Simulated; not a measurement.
# Pressure series in TaN

The parent structure is TaN (space group P-6m2, No. 187; a = 2.9501 Å, c = 2.8977 Å).

Cell and atoms are relaxed at each pressure.

Levels (PAW, earlier PAW set): PBE (420 eV, scalar-relativistic without spin-orbit coupling); r2SCAN (500 eV, no SOC).

The base cell above is that of PBE; each level relaxes its own structures.

| case | shortest interatomic distance, PBE | shortest interatomic distance, r2SCAN |
|---|---|---|
| pressure −2 GPa | 2.241 Å | [?] |
| pressure −1 GPa | 2.238 Å | 2.228 Å |
| pressure 1.8 GPa | 2.232 Å | 2.222 Å |
| pressure 4.2 GPa | 2.227 Å | [?] |
| pressure 9 GPa | 2.218 Å | [?] |
| pressure 18 GPa | 2.201 Å | 2.193 Å |
| pressure 30 GPa | 2.181 Å | [?] |
| pressure 45 GPa | 2.160 Å | 2.153 Å |
| pressure 60 GPa | 2.140 Å | 2.135 Å |

### Question
What belongs in the blanks?

### Answer

- pressure −2 GPa, shortest interatomic distance, r2SCAN: 2.230 Å
- pressure 4.2 GPa, shortest interatomic distance, r2SCAN: 2.218 Å
- pressure 9 GPa, shortest interatomic distance, r2SCAN: 2.209 Å
- pressure 30 GPa, shortest interatomic distance, r2SCAN: 2.174 Å

PBE lies above r2SCAN in every row, by 0.005 Å to 0.011 Å. They put the cases in the same order.

This TaN is gapless, and the k-mesh (13×13×11) was chosen as for an insulator. Load acts through the strain it causes; cell and atoms are relaxed under it. No phonon test of stability was made. No other phases were tried under pressure. All final runs are without spin polarisation. This is not the structure that TaN has at room temperature and ambient pressure.
